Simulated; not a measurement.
(Zr,Sn)O2: SnZrO₄

A 24-atom cell of (Zr,Sn)O2 started in the monoclinic (baddeleyite) structure, site fractions Zr 0.500, Sn 0.500, short-range order 0.00 among the nearest mixed sites of the first mixed sublattice (0 is random, a negative value favours unlike neighbours), space group P1 at the end, its cell sheared by up to 10° against the end member's.

All values below come from PBE (plane waves to 420 eV, PAW). No spin–orbit coupling. Its k-point mesh 2×4×4, Fermi–Dirac width 0.01 eV.

- volume per atom: 12.52 Å³
- O–Sn bonds (within 1.22 times the sum of covalent radii): 2.100 Å on average, from 2.052 to 2.164 (24)
- O–Zr bonds (within 1.22 times the sum of covalent radii): 2.125 Å on average, from 2.032 to 2.249 (24)
- check of the structure type: not passed: over a tenth of the atoms count other neighbours than the ideal type within 1.2 times their shortest bond (scaled by covalent radii), so no mixing enthalpy is given
- PBE gap over the mesh and listed points off it: 2.66 eV

```yaml
crystal:
  lattice:
    - [10.50636, -0.00027, -0.88720]
    - [-0.00009, 4.92621, 0.00243]
    - [0.48031, 0.00275, 5.76521]
  atoms:
    - { symbol: Sn, position: [0.12319, 0.50883, 0.67033] }
    - { symbol: Zr, position: [0.62880, 0.49068, 0.68680] }
    - { symbol: Sn, position: [0.37329, 0.50115, 0.32868] }
    - { symbol: Zr, position: [0.87417, 0.49641, 0.31379] }
    - { symbol: Zr, position: [0.37570, 0.99593, 0.81389] }
    - { symbol: Sn, position: [0.87666, 0.00089, 0.82851] }
    - { symbol: Sn, position: [0.12688, 0.00912, 0.17036] }
    - { symbol: Zr, position: [0.62134, 0.99121, 0.18679] }
    - { symbol: O, position: [0.03677, 0.24172, 0.89883] }
    - { symbol: O, position: [0.53808, 0.21371, 0.89304] }
    - { symbol: O, position: [0.46221, 0.75989, 0.09998] }
    - { symbol: O, position: [0.96151, 0.78791, 0.11226] }
    - { symbol: O, position: [0.46543, 0.72584, 0.60015] }
    - { symbol: O, position: [0.95860, 0.72573, 0.60827] }
    - { symbol: O, position: [0.04045, 0.27850, 0.39525] }
    - { symbol: O, position: [0.53536, 0.26960, 0.39278] }
    - { symbol: O, position: [0.20953, 0.77823, 0.89561] }
    - { symbol: O, position: [0.71466, 0.76947, 0.89295] }
    - { symbol: O, position: [0.29135, 0.22598, 0.10816] }
    - { symbol: O, position: [0.78459, 0.22616, 0.09957] }
    - { symbol: O, position: [0.28850, 0.28780, 0.61219] }
    - { symbol: O, position: [0.78774, 0.25941, 0.59940] }
    - { symbol: O, position: [0.21332, 0.74207, 0.39924] }
    - { symbol: O, position: [0.71185, 0.71376, 0.39318] }
```
